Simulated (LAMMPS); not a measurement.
One dislocation with several potentials (radii follow their cost): a straight 1/2<110> screw dislocation in Si (diamond structure), in a cylinder whose rim holds the anisotropic elastic field, started compact, atoms shaken at the start, in the glide set. The core energy is what the logarithmic elastic law, fitted to the energies within larger radii, gives at a radius of one Burgers vector (not the summed energy of the atoms inside it), and K is the elastic energy factor. A dash means that no critical stress is given, not that the core can't move.

Interatomic potentials used:
- MEAM AlSiMgCuFe.meam: classical force field (static), pair style meam, file AlSiMgCuFe.meam (LAMMPS); Jelinek, Groh, Horstemeyer, Houze, Kim, Wagner, Moitra and Baskes, Phys Rev B, 85, 245102 (2012)
- MEAM Si_2.meam.spline: classical force field (static), pair style meam/spline, file Si_2.meam.spline (LAMMPS); Du, Lenosky, Hennig, Goedecker, Wilkins, Phys Stat Sol, 248, 2050 (2011)
- MEAM library.meam-Si: classical force field (static), pair style meam, file library.meam (library.meam-Si) (LAMMPS); Baskes, Phys Rev B, 46, 2727-2742 (1992)
- Si.edip: classical force field (static), pair style edip, file Si.edip (LAMMPS); Justo, Bazant, Kaxiras, Bulatov and Yip, Phys Rev B, 58, 2539 (1998)
- Si.sw: classical force field (static), pair style sw, file Si.sw (LAMMPS); Stillinger and Weber,  Phys Rev B, 31, 5262, (1985)
- Si.tersoff: classical force field (static), pair style tersoff, file Si.tersoff (LAMMPS); Tersoff, Phys Rev B, 37, 6991 (1988)
- Si.tersoff.mod: classical force field (static), pair style tersoff/mod, file Si.tersoff.mod (LAMMPS); Kumagai, Izumi, Hara and Sakai, Comp Mat Sci, 39, 457 (2007)
- Si.tersoff.modc: classical force field (static), pair style tersoff/mod/c, file Si.tersoff.modc (LAMMPS)
- SiC_Erhart-Albe.tersoff: classical force field (static), pair style tersoff, file SiC_Erhart-Albe.tersoff (LAMMPS); Erhart and Albe, Phys Rev B, 71, 035211 (2005)

```csv
potential,K,core energy,critical stress
Si.edip,62.5 GPa,0.45 eV/Å,-
MEAM AlSiMgCuFe.meam,61.6 GPa,0.58 eV/Å,-
MEAM Si_2.meam.spline,43.3 GPa,0.42 eV/Å,between 1550 and 1730 MPa
MEAM library.meam-Si,59.7 GPa,0.64 eV/Å,between 4270 and 4780 MPa
Si.sw,46.0 GPa,0.48 eV/Å,between 2620 and 2940 MPa
Si.tersoff,13.6 GPa,0.22 eV/Å,-
Si.tersoff.mod,62.4 GPa,0.47 eV/Å,-
Si.tersoff.modc,66.3 GPa,0.31 eV/Å,-
SiC_Erhart-Albe.tersoff,56.4 GPa,0.62 eV/Å,-
```

Caution: a held rim pushes back on a moving core: stresses under about 20 MPa are upper bounds.

Caution: potentials that reach first neighbours alone give the stacking fault next to no energy, so partial spacings and core energies hang on the start.

Caution: a line period of one Burgers vector keeps the cores from the reconstructions that double the period.

Caution: the potential MEAM library.meam-Si is a first-neighbour MEAM set with a 4 Å cutoff, used here without a parameter file and away from the static properties it was fitted to.
